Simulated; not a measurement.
Base system: Ge in the diamond structure (space group Fd-3m, No. 227; a = 5.7622 Å).

Structures relaxed with PBE (PAW; 420 eV plane waves; no spin-orbit coupling), earlier PAW set.

Base:

Simulated powder pattern, Co Kα, λ = 1.79026 Å (kinematic, ideal powder, no thermal factors, no anomalous dispersion; the 14 strongest lines at most, above 2 %, up to 2θ = 90°):

```csv
2θ (°),I/Imax (%),hkl
31.22,100,(111)
52.13,73,(220)
62.02,44,(311)
76.83,12,(400)
85.24,19,(331)
```

It is then changed as follows: Si replaces 25.0 % of the Ge, ordered in a cell of 8 atoms (starting symmetry Pmma) and fully relaxed.

Starting cell:

```
CELL_PARAMETERS angstrom
      0.00000    -2.84596    -2.84596
      0.00000    -2.84596     2.84596
    -11.38385     0.00000     0.00000
ATOMIC_POSITIONS crystal
  Ge 0.00000 0.00000 0.75000
  Ge 0.50000 0.50000 0.50000
  Ge 0.00000 0.00000 0.25000
  Si 0.50000 0.50000 0.00000
  Ge 0.50000 0.00000 0.62500
  Ge 0.00000 0.50000 0.37500
  Si 0.50000 0.00000 0.12500
  Ge 0.00000 0.50000 0.87500
```

After the change:

Simulated powder pattern, Co Kα, λ = 1.79026 Å (kinematic, ideal powder, no thermal factors, no anomalous dispersion; the 14 strongest lines at most, above 2 %, up to 2θ = 90°):

```csv
2θ (°),I/Imax (%),hkl
9.04,16,(001)
25.75,2.7,(010)
27.35,6.2,(011)
31.69,100,(102)
46.42,4.0,(113)
52.93,12,(020)
52.96,59,(200)
63.02,15,(122)
63.05,28,(016)
78.17,7.8,(220)
78.19,3.7,(008)
86.76,3.0,(032)
86.79,5.6,(126)
86.82,9.5,(216)
```

The indices refer to each structure's own conventional cell; one index is shown for lines that coincide. The space group is now Pmma (No. 51).

Each cell is one ordered arrangement of few atoms, which overstates ordering effects compared with a random alloy. No phonon test of stability was made.
